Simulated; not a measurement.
**The (221) surface of diamond in its 1x1 cell, relaxed from an ideal cut (the real face may reconstruct), outermost plane spacing 0.30 Å in the ideal cut (in the relaxation 4 C–C bonds broke)**

Method: PBE (plane waves to 420 eV, PAW).

Model: 40-atom slab, 11.6 Å thick at the start, 10x4x1 mesh, Fermi-Dirac 0.025 eV, dipole correction, all atoms relaxed; held to the start's symmetry, so lower structures may exist; no spin (no spin-polarised run to compare, though such a face may carry moments), no spin-orbit, no U. The slab shows no gap on its mesh.

```json
{
  "surface energy (mean of both faces)": "4.66 J/m²",
  "surface_energy_before_relaxation": "7.21 J/m²",
  "work_function_of_the_top_face": "4.78 eV",
  "ionisation potential (bulk valence edge below the top vacuum level)": "5.96 eV",
  "energy_released_by_relaxation": "6.11 eV",
  "cost": "very roughly 21 core-minutes"
}
```
